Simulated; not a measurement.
The reference is LiF in the rock salt structure (space group Fm-3m, No. 225; a = 4.0680 Å). Axes: x, y, z lie along the cube axes.

Structures relaxed with PBE, no SOC.

Base:

Simulated powder pattern, Cu Kα1, λ = 1.54056 Å (kinematic, ideal powder, no thermal factors, no anomalous dispersion; the 10 strongest lines at most, above 2 %, up to 2θ = 90°):

| 2θ (°) | I/Imax (%) | hkl |
|---|---|---|
| 38.29 | 75 | (111) |
| 44.51 | 100 | (200) |
| 64.76 | 50 | (220) |
| 77.81 | 12 | (311) |
| 81.98 | 14 | (222) |

Now apply this change: tensor shear ε_xy = +1.71 % (engineering shear γ = 0.0342), atoms relaxed at fixed cell.

After the change:

Simulated powder pattern, Cu Kα1, λ = 1.54056 Å (kinematic, ideal powder, no thermal factors, no anomalous dispersion; the 10 strongest lines at most, above 2 %, up to 2θ = 90°):

```
2θ (°)  I/Imax (%)       hkl
------  ----------  --------
37.85           58     (111)
38.75           54  (1 -1 1)
44.51           50     (002)
44.53          100     (200)
63.55           14     (220)
64.78           50     (202)
66.03           12  (2 -2 0)
76.98          6.5     (311)
80.87           11     (222)
83.14           10  (2 -2 2)
```

The indices refer to the base's conventional cell; one index is shown for lines that coincide. The space group is now Immm (No. 71).

The cells carry an imposed strain or load. Stability against distortions was not tested.
